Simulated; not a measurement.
Starting structure for a constructed model of the (0001) surface of hcp Mg, a layer of Pd in place of the second plane (bottom of the slab: a bare face, its two planes held).

```xyz
6
Lattice="3.1990 0.0000 0.0000 -1.5995 2.7704 0.0000 0.0000 0.0000 29.0000" Properties=species:S:1:pos:R:3 pbc="T T T"
Mg     1.5995     0.9235     8.0381
Mg     0.0000     1.8470    10.6277
Mg     1.5995     0.9235    13.2172
Mg     0.0000     1.8470    15.8068
Pd     1.5995     0.9235    18.3843
Mg     0.0000     1.8470    20.9619
```

All values below come from PBE (plane waves to 420 eV, PAW).

Model: 6-atom slab, 12.9 Å thick at the start, 13x13x1 mesh, Fermi-Dirac 0.1 eV, dipole correction, 2 atoms held, the rest relaxed; symmetry of the start imposed; no spin, no spin-orbit, no U. Held atoms (counted from 1): 1, 2.

Task: Which atoms move most when this structure relaxes, how far, and what energy is gained?

Result: the energy falls by 0.91 eV. It is one candidate, not shown to be the stable structure of the face. Moves over a fifth of the largest (Å, atoms counted from 1):

```csv
atom,Δx,Δy,Δz
Mg6,0.00,0.00,-1.22
Pd5,0.00,0.00,-0.57
```

Path of the relaxation:

| step | E − E_final (eV) | largest force component (eV/Å) |
|---|---|---|
| 1 | 0.911 | 1.086 |
| 2 | 0.545 | 0.925 |
| 3 | 0.272 | 0.748 |
| 4 | 0.110 | 0.390 |
| 5 | 0.049 | 0.271 |
| 6 | 0.014 | 0.118 |
| 7 | 0.000 | 0.021 |
| 8 | 0.000 | 0.019 |
